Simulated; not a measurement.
One pseudomorphic plane of X on fcc Ni, ferromagnetic (111), continuing the host's stacking (six planes of the host, 1x1 cell of 5.36 Å², clean work function 5.06 eV). ΔE counts an X atom from its bulk element (for Mn an fcc-type layered antiferromagnet, not the stable α phase). E_seg is the energy of the plane on top less that of the same plane lying second, under one plane of the host, at equal numbers of atoms (made equal with bulk Ni); a negative value keeps X outside. χ is Pauling's electronegativity. These are constructed structures, held to the host's lattice; rows with a moment ran spin-polarised from parallel moments in the plane, the only order that a 1x1 cell holds, and a change of moment is part of their E_seg. For Mn and Cr the plane on top started with its moments against the host's, the plane lying second with them along the host's. Mn stayed so in both places, with a smaller moment than it started from, while Cr ended almost without a moment in both. The cell with X on top holds six planes of Ni, that with X second only five, so part of the difference between their total moments is that of the missing Ni plane.

The numbers are results of PBE (plane waves to 420 eV, PAW), not measurements.

| X | χ | ΔE (eV) | Δφ (eV) | E_seg (eV) | moment of the cell, X on top / second (μB) |
|---|---|---|---|---|---|
| Mn | 1.55 | 0.50 | 0.20 | 0.42 | 1.8 / 4.5 |
| Al | 1.61 | -0.39 | -0.94 | 0.07 | 3.3 / 2.2 |
| Zn | 1.65 | -0.49 | -0.54 | -0.31 | 3.6 / 2.1 |
| Cr | 1.66 | 0.61 | 0.38 | 0.43 | 3.1 / 2.4 |
| Fe | 1.83 | 0.18 | -0.04 | 0.30 | 6.5 / 5.8 |
| Cu | 1.90 | -0.16 | -0.14 | -0.22 | 3.8 / 2.9 |
| Si | 1.90 | -0.41 | -0.65 | 0.08 | 3.3 / 2.1 |
| Sn | 1.96 | 3.10 | -1.89 | -0.68 | 3.4 / 2.2 |
| Ge | 2.01 | 0.21 | -1.09 | -0.59 | 3.4 / 2.3 |
| Ir | 2.20 | 0.48 | 0.40 | -0.24 | 4.2 / 3.2 |
| Ru | 2.20 | 0.67 | 0.23 | 0.01 | 3.5 / 2.1 |
| Os | 2.20 | 0.92 | 0.32 | -0.03 | 3.4 / 2.0 |
| Pt | 2.28 | 0.17 | 0.37 | – | 4.1 / – |
| Au | 2.54 | 0.68 | -0.05 | -0.82 | 3.9 / 3.1 |

No prediction is posed: with the row of Cr, drawn by lot, set aside, none of the pairs tried (Δφ against χ) correlates at 0.6.

Work function. Over these 14 rows Δφ correlates with χ at r = 0.24. It runs from -1.89 eV (Sn) to 0.40 eV (Ir), that is from 3.17 to 5.46 eV in all.

Place. E_seg is below −0.05 eV, so that the full plane is lower on top, for Zn, Cu, Sn, Ge, Ir, Au; above 0.05 eV, so that it is lower under one plane of the host, for Mn, Al, Cr, Fe, Si.

ΔE is negative for Al, Zn, Cu, Si: there the strained plane on this host is lower than the bare face and X's own bulk. Alloying within the plane, relief of strain and larger cells were not tried.

Left out: 12 runs of this family that did not converge or found no flat vacuum level.
